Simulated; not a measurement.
Parameter sweep on Sr4Bi2O (I4mm, 7 atoms in the cell)

Space group I4mm (No. 107); a = 5.0300 Å, b = 5.0300 Å, c = 17.6522 Å, α = 90.00°, β = 90.00°, γ = 90.00°

```
atom  site  symmetry       x       y       z
----  ----  --------  ------  ------  ------
Sr      2a       4mm  0.0000  0.0000  0.8350
Sr      2a       4mm  0.0000  0.0000  0.1702
Sr      4b      2mm.  0.0000  0.5000  0.4981
Bi      2a       4mm  0.0000  0.0000  0.6378
Bi      2a       4mm  0.0000  0.0000  0.3603
O       2a       4mm  0.0000  0.0000  0.9902
```
(The calculation used a cell of 7 atoms; values per cell refer to that cell.)

Base run A: the program with PBEsol, default PAW files made with PBE, self-consistent single point.

Its settings: kpoints.mp_grid.grid = 6 6 6; hamiltonian.xc = pbesol; hamiltonian.pseudopotentials = {kind: paw} (the program's default PAW files); scf.occupations.method = fermi_dirac; scf.occupations.width = 0.0037 Ry.

The starting cell comes from a database of computed structures (which also holds hypothetical and non-ambient phases and stackings), without a prior relaxation at this level. The program's pressure includes its estimate of the finite-basis (Pulay) stress.

Run A gave: pressure (GPa) -1.46; largest force (eV/Å) 0.086.

Runs:
- B: magnetization.noncollinear: default → true; magnetization.spin_orbit: default → true [PBEsol with spin-orbit coupling]
- C: hamiltonian.pseudopotentials: {kind: paw} (the program's default PAW files) → {kind: paw_fr}; magnetization.noncollinear: default → true; magnetization.spin_orbit: default → false
- D: hamiltonian.xc: pbesol → lda; magnetization.noncollinear: default → true; magnetization.spin_orbit: default → true [LDA (PW92) with spin-orbit coupling]

Q: What does run B change against A?

A: The pressure moves little (-1.46 to -1.47 GPa) and the largest force goes from 0.086 to 0.072 eV/Å.

Q: What does run D change against A?

A: The pressure goes from -1.46 to -3.02 GPa and the largest force goes from 0.086 to 0.153 eV/Å.

```csv
run,pressure (GPa),largest force (eV/Å)
A,-1.46,0.086
B,-1.47,0.072
C,-1.46,0.086
D,-3.02,0.153
```

Keys are those of the program.
